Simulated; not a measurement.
Start from SrIF (space group P4/nmm, No. 129; a = 4.200 Å, c = 8.917 Å; a cell from a computed database, its experimental status unchecked; layered, stacked along the Cartesian z axis).

Perturbation: a hydrostatic pressure of 0.7 GPa.

Levels (PAW): PBEsol (420 eV, no SOC); r2SCAN (500 eV, no SOC); HSE06 (420 eV, no spin-orbit coupling).

One geometry, relaxed with PBEsol, under each level:

| level | band gap | lowest conduction level above the VBM at special points | pressure |
|---|---|---|---|
| PBEsol | 4.22 eV | Γ 4.22 eV; Z 4.48 eV; M 4.76 eV; A 5.17 eV | 0.70 GPa |
| r2SCAN | 4.86 eV | Γ 4.86 eV; Z 5.14 eV; M 5.42 eV; A 5.87 eV | 2.46 GPa |
| HSE06 | 5.36 eV | Γ 5.36 eV; Z 5.67 eV; M 5.92 eV | – |

Single points use the geometry relaxed with PBEsol. Their cutoffs differ, which shifts pressures a little. With I present, leaving out spin-orbit coupling can change the band edges. Load acts through the strain it causes; cell and atoms are relaxed under it. Whether these cells are dynamically stable was not tested. No dispersion term is included in the PBEsol runs.
